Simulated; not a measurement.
Worked example: self-consistent single point of HfB2 (P6/mmm, 3 atoms in the cell) in the unnamed code.

Method of the run: PBE with spin-orbit coupling, PAW files (plane waves; the unnamed code).

```
CELL_PARAMETERS angstrom
      3.13268     0.00000     0.00000
     -1.56634     2.71298     0.00000
      0.00000     0.00000     3.47921
ATOMIC_POSITIONS crystal
  Hf 0.00000 0.00000 0.00000
  B  0.33333 0.66667 0.50000
  B  0.66667 0.33333 0.50000
```

Reference input (self-consistent single point, DFT, PBE, plane waves, PAW files): kpoints.mp_grid.grid = 8 8 7; hamiltonian.xc = pbe; hamiltonian.pseudopotentials = {kind: paw} (the program's default PAW files); scf.occupations.method = fermi_dirac; scf.occupations.width = 0.05 eV. This run's input differs from it in these lines:

Unnamed-code input:
```diff
@@ -14,3 +14,6 @@
   xc: pbe
-  pseudopotentials: { paw: { folder: ./paw }, kind: paw }
+  pseudopotentials: { paw: { folder: ./paw }, kind: paw_fr }
+magnetization:
+  noncollinear: true
+  spin_orbit: true
 scf:
```

The program printed (abridged):

```
SCF iter   1: F=—  HF=-16056.388533 eV  |F-HF|=—  |Δ(HF+E_count)|=         —  Δρ=6.73e-2  dr2=2.16e0  dr2_m=0.00e0 (ungated)  ethr=3.10e-3  |M|=0.00e0 ∫|m|=0.00e0 μB  |m|>n=0.0e0 m-floor=0.0e0 τ_xc=0.0e0  β_m=0.30  ⟨swp⟩=5.0  Hψ=3317  notcnv=0  defer=2
all-band conjugate gradients solve this SCF's bands
preconditioner: auto → none
   [... lines left out ...]
SCF iter   6: F=—  HF=-16055.706222 eV  |F-HF|=—  |Δ(HF+E_count)|=   2.77e-5  Δρ=1.37e-4  dr2=2.13e-6  dr2_m=0.00e0 (ungated)  ethr=1.58e-7  |M|=0.00e0 ∫|m|=0.00e0 μB  |m|>n=0.0e0 m-floor=0.0e0 τ_xc=0.0e0  β_m=0.73  ⟨swp⟩=2.4  Hψ=1518  notcnv=0  defer=96
SCF iter   7: F=-16055.706221 eV  HF=-16055.706221 eV  |F-HF|=3.63e-8  |Δ(HF+E_count)|=   3.86e-7  Δρ=9.32e-6  dr2=3.58e-8  dr2_m=0.00e0 (ungated)  ethr=3.13e-10  |M|=0.00e0 ∫|m|=0.00e0 μB  |m|>n=0.0e0 m-floor=0.0e0 τ_xc=0.0e0  ⟨swp⟩=9.6  Hψ=4537  notcnv=0
SCF 1 converged in 7 iterations: F = -16055.706221 eV  dr2 = 3.58e-8
Magnetization: |M| = 0.0000 μB,  M = (+0.0000, +0.0000, +0.0000) μB
Absolute magnetization: 0.0000 μB (∫|m|)
  site 0: m = (+0.0000, +0.0000, +0.0000) μB, |m| = 0.0000 μB  (R = 1.04 Å)
  site 1: m = (+0.0000, +0.0000, +0.0000) μB, |m| = 0.0000 μB  (R = 0.75 Å)
  site 2: m = (+0.0000, +0.0000, +0.0000) μB, |m| = 0.0000 μB  (R = 0.75 Å)
Free energy (F): -16055.706221 eV
Internal energy: -16055.704030 eV  (E = F + TS)
E sigma→0 (E₀):  -16055.705126 eV
Entropy (-TS):   -0.002191 eV (-0.730 meV/atom)
Fermi energy:    19.464879 eV
--- Forces (eV/Å), atoms counted from 1 ---
  atom   1  Hf    -0.00000000    -0.00000000     0.00000000
   [... zero for the other atoms too ...]
--- Stress (GPa, compression-positive) ---
        2.894922       0.000000       0.000000
        0.000000       2.894922       0.000000
        0.000000       0.000000       1.049011
  P = ⅓ Tr σ = 2.2796 GPa (22.796 kbar)
  The stress holds the Pulay correction. Without it, at fixed plane waves, as pw.x and ABINIT print it: P = 2.1337 GPa
```

The run converged in 7 iterations. Against the reference run the pressure goes from 2.64 to 2.28 GPa.

The starting cell comes from a database of computed structures (which also holds hypothetical and non-ambient phases and stackings), without a prior relaxation at this level. The unnamed code's pressure includes its estimate of the finite-basis (Pulay) stress.
